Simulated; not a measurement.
The structure below was relaxed with PBE, scalar-relativistic without spin-orbit coupling, at P = 3 GPa.

```yaml
crystal:
  lattice:
    - [-3.21084, 3.21084, 6.35010]
    - [3.21084, -3.21084, 6.35010]
    - [3.21084, 3.21084, -6.35010]
  atoms:
    - { symbol: Ag, position: [0.75000, 0.25000, 0.50000] }
    - { symbol: Ag, position: [0.00000, 0.00000, 0.00000] }
    - { symbol: In, position: [0.25000, 0.75000, 0.50000] }
    - { symbol: In, position: [0.50000, 0.50000, 0.00000] }
    - { symbol: Te, position: [0.11745, 0.12500, 0.49245] }
    - { symbol: Te, position: [0.63255, 0.62500, 0.50755] }
    - { symbol: Te, position: [0.37500, 0.88255, 0.00755] }
    - { symbol: Te, position: [0.87500, 0.36745, 0.99245] }
```

Find the space group and the Wyckoff positions.

Space group I-42d (No. 122); a = b = 6.422 Å, c = 12.700 Å, α = β = γ = 90.00°

| atom | site | symmetry | x | y | z |
|---|---|---|---|---|---|
| Ag | 4a | -4.. | 0.0000 | 0.0000 | 0.0000 |
| In | 4b | -4.. | 0.0000 | 0.0000 | 0.5000 |
| Te | 8d | .2. | 0.2500 | 0.2576 | 0.3750 |

Relaxations keep the symmetry of their start, so a distortion to a lower symmetry or another phase is not found.
